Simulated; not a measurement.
Input and output of a self-consistent single point for Cs3Sb (I4mm, 4 atoms in the cell) (unnamed code)

Level of theory: LDA (PW92), default PAW files made with PBE (plane waves; the unnamed code).

Input:

Unnamed-code input:
```yaml
# Cs3Sb
crystal:
  lattice:
    - [0.000000, 4.599666, 4.599666]
    - [4.599666, 0.000000, 4.599666]
    - [4.599666, 4.599666, 0.000000]
  atoms:
    - { symbol: Cs, position: [0.750000, 0.750000, 0.750000] }
    - { symbol: Cs, position: [0.250000, 0.250000, 0.250000] }
    - { symbol: Cs, position: [0.505435, 0.505435, 0.494565] }
    - { symbol: Sb, position: [0.000000, 0.000000, 0.000000] }
basis:
  ecutwfc: 30.9 Ry
kpoints:
  mp_grid:
    grid: [5, 5, 5]
hamiltonian:
  xc: lda
  pseudopotentials:
    kind: paw
scf:
  occupations:
    method: fermi_dirac
    width: 0.0015 Ry
output:
  forces: true
  eigenvalues: true
  stress: true
```

Log, with long lists cut:

```
WARN dft: RAYON_NUM_THREADS=1 ignored (pool sized by the plan → 1); use --threads N
Pseudopotentials: kind: paw
Pseudopotential: Cs, paw, valence charge 9
Pseudopotential: Sb, paw, valence charge 15
Crystal: 4 atoms, lattice volume = 194.630 Å³
Basis set: ecut = 420.4159175005146 eV, 3839 PW (Γ)
Bands: 26, of which v1, the nominal top of the filled ones, is band 21 counted from 1 (20 counted from 0)
Symmetry: 8 space group operations
Space group: I4mm (ITA 107), of the structure as read, at distance tolerance 5.8e-5 Å
k-points: 18 of 125 (time reversal used)
PAW frozen core: Cs, regenerated for the run's functional, and the local potential with it
PAW frozen core: Sb, regenerated for the run's functional, and the local potential with it
Initial density: superposition of atomic densities (neutral atoms: chi_scale 0, normalization atom), corrected by the library's trained network
Initial wavefunctions: pseudopotential atomic-orbital guess
Eigensolver: davidson
Functional: x = slater, c = lda
SCF iter   1: F=—  HF=-22852.207968 eV  |F-HF|=—  |Δ(HF+E_count)|=         —  Δρ=3.82e-3  dr2=1.82e-2  ethr=1.77e-3  ⟨swp⟩=11.6  Hψ=2589  notcnv=0
all-band conjugate gradients solve this SCF's bands
preconditioner: auto → Resta (q_TF=auto, 2.113 Å⁻¹)
SCF iter   2: F=—  HF=-22852.204479 eV  |F-HF|=—  |Δ(HF+E_count)|=   3.49e-3  Δρ=1.89e-3  dr2=5.17e-3  ethr=4.32e-5  ⟨swp⟩=3.5  Hψ=1052  notcnv=0  defer=17
SCF iter   3: F=—  HF=-22852.203334 eV  |F-HF|=—  |Δ(HF+E_count)|=   1.14e-3  Δρ=2.77e-4  dr2=2.21e-4  ethr=1.23e-5  ⟨swp⟩=2.9  Hψ=786  notcnv=0  defer=17
SCF iter   4: F=—  HF=-22852.203324 eV  |F-HF|=—  |Δ(HF+E_count)|=   1.04e-5  Δρ=9.42e-5  dr2=6.66e-5  ethr=5.26e-7  ⟨swp⟩=2.3  Hψ=849  notcnv=0  defer=17
SCF iter   5: F=—  HF=-22852.203351 eV  |F-HF|=—  |Δ(HF+E_count)|=   2.71e-5  Δρ=2.66e-5  dr2=1.44e-6  ethr=1.59e-7  ⟨swp⟩=2.0  Hψ=523  notcnv=0  defer=17
SCF iter   6: F=-22852.203351 eV  HF=-22852.203351 eV  |F-HF|=1.00e-8  |Δ(HF+E_count)|=   5.22e-7  Δρ=4.90e-6  dr2=4.85e-8  ethr=2.38e-10  ⟨swp⟩=9.6  Hψ=2752  notcnv=0
SCF 1 converged in 6 iterations: F = -22852.203351 eV  dr2 = 4.85e-8
SCF converged after 6 iterations
Free energy (F): -22852.203351 eV
Harris-Foulkes:  -22852.203351 eV  (|F-HF|=1.00e-8)
Internal energy: -22852.203351 eV  (E = F + TS)
E sigma→0 (E₀):  -22852.203351 eV
Entropy (-TS):   -0.000000 eV (-0.000 meV/atom)
Fermi energy:    6.114288 eV
--- Per-component energies (eV) ---
  E_band       = -352.961558
  E_kinetic    = 636.034087
  E_local      = -2733.735541  (includes V_loc(G=0)·N_el)
  E_nonlocal   = 464.663804
  E_hartree    = 1162.130168
  E_xc         = -656.370537
  E_vxc        = -477.388450  (∫ρ·V_xc dr)
  E_paw        = -19136.358337  (= ΣΔE_a)
  E_vpaw       = -566.794507  (= ΣTr[D̂ρ^β])
  E_aug_tail   = -0.000006  (compensation charges beyond the density's cutoff)
  E_ewald      = -2589.937482
  E_core_change = 1.370492  (= ΣΔE_core)
  E_smearing   = -0.000000  (= −TS)
  E_closure    = -0.000000  (closes the sum)
  Σ components = -22852.203351   (vs F -22852.203351, Δ=0.00e0)
--- Forces (eV/Å), atoms counted from 1 ---
  atom   1  Cs     0.00000000     0.00000000     0.01969009
  atom   2  Cs     0.00000000    -0.00000000     0.01969009
  atom   3  Cs    -0.00000000     0.00000000    -0.02581511
  atom   4  Sb     0.00000000     0.00000000    -0.01356544
  max |Σ_I F_I| component: 3.56e-7 eV/Å
--- Stress (GPa, compression-positive) ---
       -1.394948       0.000000       0.000000
        0.000000      -1.394948       0.000000
        0.000000       0.000000      -1.396442
  P = ⅓ Tr σ = -1.3954 GPa (-13.954 kbar)
  The stress holds the Pulay correction. Without it, at fixed plane waves, as pw.x and ABINIT print it: P = -1.4007 GPa
--- Band table (eV; the first three rows and the last of 18) ---
  k-point 0: bands = ["-21.1696", "-21.1695", "-21.1695", "-21.1662", "-21.1661", "-17.6121", "-16.7156", "-16.6759", "-4.4973", "-4.4973", "-4.4943", "-3.6913", "-3.6897", "-3.6897", "-3.2598", "-3.2590", "-3.2590", "-1.5091", "5.4429", "5.4429", [...]
  k-point 1: bands = ["-21.1696", "-21.1696", "-21.1695", "-21.1661", "-21.1661", "-17.6069", "-16.7160", "-16.6819", "-4.5306", "-4.5259", "-4.5166", "-3.6468", "-3.6448", "-3.5927", "-3.3864", "-3.2740", "-3.2735", "-1.4025", "5.0826", "5.3942", [...]
  k-point 2: bands = ["-21.1696", "-21.1696", "-21.1695", "-21.1661", "-21.1661", "-17.5984", "-16.7118", "-16.6964", "-4.5672", "-4.5665", "-4.5517", "-3.5762", "-3.5750", "-3.5535", "-3.4523", "-3.2995", "-3.2989", "-1.2841", "5.0157", "5.3755", [...]
  k-point 17: bands = ["-21.1697", "-21.1695", "-21.1695", "-21.1661", "-21.1661", "-17.5922", "-16.7148", "-16.7006", "-4.6704", "-4.6600", "-4.4366", "-3.8204", "-3.4350", "-3.3920", "-3.3672", "-3.3305", "-3.3132", "-1.2435", "5.1083", "5.5939", [...]
```

The run converged in 6 iterations.

The starting cell comes from a database of computed structures (which also holds hypothetical and non-ambient phases and stackings), without a prior relaxation at this level. Its lattice was rescaled by up to half a per cent. One atom was moved a little off its site on purpose. Spin-orbit coupling is off. The unnamed code's pressure includes its estimate of the finite-basis (Pulay) stress. Another mesh or the band path of this cell gives a smaller gap, so this value is not converged in the mesh.
